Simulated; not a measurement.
We look at the energy of the reaction as written. Reaction: 1/2 cell B → cell A. The sign is products less reactants.

Cell A: a sheet of composition As, 1 atom, hexagonal cell of 2.74 Å (6.5 Å²), symmetry P6/mmm, 0.0 Å thick under 16 Å of vacuum, in-plane vectors relaxed; planes from bottom to top: As; a model cell; spin state with PBE: no moments, k-point mesh 18×18×1.
```xyz
1
Lattice="2.7380 0.0000 0.0000 -1.3690 2.3712 0.0000 0.0000 0.0000 16.0000" Properties=species:S:1:pos:R:3 pbc="T T T"
As     0.0000     0.0000     8.0000
```

Cell B: a layer of As (R-3m), 2 atoms, hexagonal cell of 3.78 Å (12.4 Å²), symmetry P-3m1, 1.3 Å thick under 16 Å of vacuum, in-plane vectors held at the crystal's; planes from bottom to top: As × 2; all atoms within 0.5 Å of the crystal's sites, so no reconstruction; spin state with PBE: run without spin, k-point mesh 9×9×1.
```
CELL_PARAMETERS angstrom
      3.78374     0.00000     0.00000
     -1.89187     3.27682     0.00000
      0.00000     0.00000    17.32390
ATOMIC_POSITIONS crystal
  As 0.33333 0.66667 0.53876
  As 0.66667 0.33333 0.46124
```

All numbers come from an electronic-structure code, plane waves with PAW, the program's default PAW set, cutoff 420 eV, 500 eV for r2SCAN. The structures are at rest with PBE+D3(BJ), within the held lattices; other levels are single points on them. Neutral cells; Fermi-Dirac smearing of at most 0.05 eV in the solids, energies taken to zero width. The lattices are those relaxed with PBE+D3(BJ), so at other levels the solids can be strained, which adds to the spread. A dispersion term (D3(BJ), or D4 for r2SCAN) was computed beside these levels and is taken off wherever the name lacks it. Nuclei at rest; no vibrational terms. The cells' k-point meshes differ in density, so the last digit is unsettled. Cell A holds a single atom, so buckling and other distortions that need a larger cell, and may lie lower, weren't tried.

**Question.** Give the value at the level PBE.

**Answer.** 0.73 eV, for 1/2 cell B → cell A.

**Question.** List the value at the remaining levels and say how far they part.

**Answer.** 
```csv
Level,value (eV),less PBE
PBE+D3(BJ),0.73,0.00
r2SCAN,0.88,0.15
r2SCAN+D4,0.88,0.15
```

The levels span 0.15 eV, from PBE (0.73) to r2SCAN (0.88).
